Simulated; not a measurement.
Al on a Si site (middle of the slab) in a cell of 60 Å² of the (100) surface of silicon (2x1 dimers with OH on every atom; a constructed slab, bottom: dihydride, held)

Calculation: PBE (plane waves to 420 eV, PAW).

Model: 48-atom slab, 12.6 Å thick at the start with caps and adatoms (thin: gaps and levels are the slab's own), 3x3x1 mesh, Fermi-Dirac 0.01 eV, dipole correction, 8 atoms held, the rest relaxed; start symmetry kept, larger cells not searched; spin-polarised, ending with about 0.3 μB a cell, a value that depends on the mesh; orders that need a larger cell were not tried, no spin-orbit, no U. The slab shows no gap over 0.04 eV on its mesh.

```yaml
formation energy against fcc Al, silicon: 1.04 eV
change_of_the_step_from_the_bottom_to_the_top_vacuum_level_against_the_clean_slab: -0.028 eV
energy_released_by_relaxation: 0.23 eV
largest_move_of_a_host_atom: 0.13 Å
caution: the clean host was not checked against rearrangement in a larger or rattled cell
cost: about 19 core-minutes (a rough figure)
```
